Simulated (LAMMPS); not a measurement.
One boundary with several potentials: a symmetric tilt boundary about [001] in Si (diamond structure), boundary plane (650) of one grain on (6-50) of the other, Σ61.

Interatomic potentials used:
- MEAM AlSiMgCuFe.meam: classical force field (static), pair style meam, file AlSiMgCuFe.meam (LAMMPS); Jelinek, Groh, Horstemeyer, Houze, Kim, Wagner, Moitra and Baskes, Phys Rev B, 85, 245102 (2012)
- MEAM Si_2.meam.spline: classical force field (static), pair style meam/spline, file Si_2.meam.spline (LAMMPS); Du, Lenosky, Hennig, Goedecker, Wilkins, Phys Stat Sol, 248, 2050 (2011)
- Si.sw: classical force field (static), pair style sw, file Si.sw (LAMMPS); Stillinger and Weber,  Phys Rev B, 31, 5262, (1985)
- SiCGe.tersoff-Si(D)-Ge: classical force field (static), pair style tersoff, file SiCGe.tersoff (SiCGe.tersoff-Si(D)-Ge) (LAMMPS); Tersoff, Phys Rev B, 39, 5566 (1989)

| potential | energy | excess volume | lattice constant |
|---|---|---|---|
| MEAM AlSiMgCuFe.meam | 0.787 J/m² | 0.14 Å | 5.431 Å |
| MEAM Si_2.meam.spline | 0.508 J/m² | -0.31 Å | 5.431 Å |
| Si.sw | 0.625 J/m² | -0.01 Å | 5.431 Å |
| SiCGe.tersoff-Si(D)-Ge | 0.747 J/m² | 0.08 Å | 5.432 Å |

Each row is the lowest structure found with that potential, so the atomic structures can differ. The cell was two lattice constants long along the tilt axis for MEAM Si_2.meam.spline and one for the others, which rules out reconstructions with a doubled period there; part of the difference in energy may come from this.

Caution (row SiCGe.tersoff-Si(D)-Ge): the lowest energy was reached by under three starts, so a lower structure may have been missed.
